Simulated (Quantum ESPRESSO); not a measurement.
Input and output of a self-consistent single point for CdSnAs₂ (I-42d, 8 atoms in the cell) (Quantum ESPRESSO).

Method: PBEsol, GBRV 1.5 ultrasoft (PBESOL) pseudopotentials (plane waves; Quantum ESPRESSO).

The change in words: lattice scaled by 1.03; ecutwfc: 40 Ry → 24 Ry; ecutrho: 200 Ry → 120 Ry. Reference geometry:
```yaml
crystal:
  lattice:
    - [-3.07305, 3.07305, 6.02116]
    - [3.07305, -3.07305, 6.02116]
    - [3.07305, 3.07305, -6.02116]
  atoms:
    - { symbol: Cd, position: [0.00000, 0.00000, 0.00000] }
    - { symbol: Cd, position: [0.75000, 0.25000, 0.50000] }
    - { symbol: Sn, position: [0.25000, 0.75000, 0.50000] }
    - { symbol: Sn, position: [0.50000, 0.50000, 0.00000] }
    - { symbol: As, position: [0.62036, 0.62500, 0.49536] }
    - { symbol: As, position: [0.37500, 0.87036, 0.99536] }
    - { symbol: As, position: [0.12964, 0.12500, 0.50464] }
    - { symbol: As, position: [0.87500, 0.37964, 0.00464] }
```

Reference input (self-consistent single point, DFT, PBEsol, plane waves, GBRV 1.5 ultrasoft (PBESOL) pseudopotentials): ecutwfc = 40 Ry; ecutrho = 200 Ry; occupations = smearing; smearing = mp; degauss = 0.0073499 Ry; potentials = {Cd: cd_pbesol_v1.uspp.F.UPF, Sn: sn_pbesol_v1.4.uspp.F.UPF, As: as_pbesol_v1.uspp.F.UPF}; K_POINTS = automatic 9 9 9 0 0 0; conv_thr = 1e-10 Ry; mixing_beta = 0.3. This run's input differs from it in these lines:

```diff
@@ -12,4 +12,4 @@
    ntyp = 3,
-   ecutwfc = 40,
-   ecutrho = 200,
+   ecutwfc = 24,
+   ecutrho = 120,
    occupations = 'smearing',
@@ -28,9 +28,9 @@
 Cd    0.0000000000    0.0000000000    0.0000000000
-Cd    0.0000000000    5.8072134186    5.6891764006
-Sn    5.8072134186    0.0000000000    5.6891764006
-Sn    0.0000000000    0.0000000000   11.3783528012
-As    2.9036067093    2.8497157688    8.5337646009
-As    8.6569291875    2.9036067093    2.8445882003
-As    2.9036067093    2.9574976499   -2.8445882003
-As   -2.8497157688    2.9036067093   14.2229410015
+Cd    0.0000000000    5.9814291598    5.8598517398
+Sn    5.9814291598    0.0000000000    5.8598517398
+Sn    0.0000000000    0.0000000000   11.7197034797
+As    2.9907145799    2.9352069173    8.7897776098
+As    8.9166360771    2.9907145799    2.9299258699
+As    2.9907145799    3.0462222425   -2.9299258699
+As   -2.9352069173    2.9907145799   14.6496293496
 K_POINTS {automatic}
@@ -38,5 +38,5 @@
 CELL_PARAMETERS {angstrom}
-  -3.0730450000     3.0730450000     6.0211650000
-   3.0730450000    -3.0730450000     6.0211650000
-   3.0730450000     3.0730450000    -6.0211650000
+  -3.1652360000     3.1652360000     6.2018000000
+   3.1652360000    -3.1652360000     6.2018000000
+   3.1652360000     3.1652360000    -6.2018000000
```

The program printed (abridged):

```
     Self-consistent Calculation

     iteration #  1     ecut=    24.00 Ry     beta= 0.30

     negative rho (up, down):  4.426E-02 0.000E+00

     WARNING: integrated charge=    72.00053079, expected=    72.00000000

     total energy              =    -706.37525541 Ry
     estimated scf accuracy    <       1.58826948 Ry

     iteration #  2     ecut=    24.00 Ry     beta= 0.30

     negative rho (up, down):  4.407E-02 0.000E+00

     WARNING: integrated charge=    72.00029794, expected=    72.00000000

     total energy              =    -706.40678773 Ry
     estimated scf accuracy    <       0.23729672 Ry

     iteration #  3     ecut=    24.00 Ry     beta= 0.30

     negative rho (up, down):  4.472E-02 0.000E+00

     WARNING: integrated charge=    72.00014178, expected=    72.00000000

     total energy              =    -706.46560712 Ry
     estimated scf accuracy    <       0.02620562 Ry

   [... 9 blocks of this kind left out ...]

     iteration # 13     ecut=    24.00 Ry     beta= 0.30

     negative rho (up, down):  4.527E-02 0.000E+00

     total energy              =    -706.47088366 Ry
     estimated scf accuracy    <          1.8E-10 Ry

     iteration # 14     ecut=    24.00 Ry     beta= 0.30

     negative rho (up, down):  4.527E-02 0.000E+00
     End of self-consistent calculation

     the Fermi energy is     5.2363 ev

!    total energy              =    -706.47088370 Ry
     estimated scf accuracy    <          1.1E-11 Ry
     smearing contrib. (-TS)   =       0.00003422 Ry
     internal energy E=F+TS    =    -706.47091793 Ry

     convergence has been achieved in  14 iterations

     negative rho (up, down):  4.527E-02 0.000E+00

     Forces acting on atoms (cartesian axes, Ry/au):

     atom    1 type  1   force =    -0.00000000   -0.00000000   -0.00000000
     atom    2 type  1   force =     0.00000000    0.00000000    0.00000000
     atom    3 type  2   force =    -0.00000000    0.00000000   -0.00000000
     atom    4 type  2   force =     0.00000000    0.00000000   -0.00000000
     atom    5 type  3   force =     0.00000000    0.00005508    0.00000000
   [... lines left out ...]
     Total force =     0.000110     Total SCF correction =     0.000001
   [... lines left out ...]

     negative rho (up, down):  4.527E-02 0.000E+00
          total   stress  (Ry/bohr**3)                   (kbar)     P=     -129.04
  -0.00087998   0.00000000   0.00000000         -129.45        0.00        0.00
   0.00000000  -0.00087998   0.00000000            0.00     -129.45        0.00
   0.00000000   0.00000000  -0.00087159            0.00        0.00     -128.21

   JOB DONE.
```

The run converged in 14 iterations. Against the reference run the free energy goes up by 502 meV/atom, the pressure goes from -0.75 to -12.90 GPa and the largest force goes from 0.142 to 0.001 eV/Å. These differences mix the stretched lattice with the error of the smaller basis: 24 Ry is too low for these potentials, so much of the energy rise and of the negative pressure (Pulay stress) is an artefact of the cutoff, and the small force is no sign of a relaxed structure. The full log also holds: “WARNING: integrated charge=    72.00053079, expected=    72.00000000”. The full log also holds: “WARNING: integrated charge=    72.00029794, expected=    72.00000000”.

The starting cell comes from a database of computed structures (which also holds hypothetical and non-ambient phases and stackings), without a prior relaxation at this level. For this run, on top of that: lattice scaled by 1.03. The run gives no clean gap (levels at the Fermi energy touch, overlap or are partly filled at this smearing), which alone does not show that the compound is a metal.

Cost on one core of a shared machine: roughly 5 min.
